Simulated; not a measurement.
**A short convergence ladder for HgTe (C2, 6 atoms in the cell)**

```
CELL_PARAMETERS angstrom
      4.67872     0.00000     0.00000
     -2.33936     4.05189     0.00000
      0.00000     0.00000    10.47531
ATOMIC_POSITIONS crystal
  Hg 0.31614 0.31614 0.00000
  Hg 0.69455 0.00000 0.33333
  Hg 0.00000 0.68386 0.66667
  Te 0.48557 0.48557 0.50000
  Te 0.51443 0.00000 0.83333
  Te 0.00000 0.51443 0.16667
```

Base method: LDA (PW92), default PAW files made with PBE (plane waves).

Base settings: basis.ecutwfc = 420 eV; kpoints.mp_grid.grid = 5 5 2; hamiltonian.xc = lda; hamiltonian.pseudopotentials = {kind: paw} (the program's default PAW files); scf.occupations.method = fermi_dirac; scf.occupations.width = 0.02 eV.

**The width of Fermi-Dirac smearing**

The mesh stays at the base's, so the ladder's end is converged at best in this setting alone.

Only quantities that move along the ladder and can be compared are tabulated.

```csv
scf.occupations.width,free energy less the last step's (meV/atom),pressure (GPa),largest difference of a force vector from the last step's (eV/Å)
1 eV,-653.33,0.22,0.952
0.5 eV,-102.58,-2.66,0.366
0.2 eV,-3.78,-3.61,0.033
0.1 eV,0.00,-3.66,0.000
```

Widest scf.occupations.width that holds the free energy within 5 meV/atom: not settled: the last two steps still differ by 3.8 meV/atom, over half the tolerance, so the ladder does not show it.

Widest scf.occupations.width that holds the pressure within 0.5 GPa of the last step, with all finer ones: 0.2 eV; the step before is off by 1.0 GPa.

Widest scf.occupations.width that holds the forces within 0.02 eV/Å: not settled: the last two steps still differ by 0.033 eV/Å, over half the tolerance, so the ladder does not show it.

On the base run: the starting cell comes from a database of computed structures (which also holds hypothetical and non-ambient phases and stackings), without a prior relaxation at this level. Its lattice was rescaled by up to half a per cent. One atom was moved a little off its site on purpose. In the base run, with a pressure of about -4 GPa the cell is away from its equilibrium volume at this level. The program's pressure includes its estimate of the finite-basis (Pulay) stress.

Keys are those of the program.
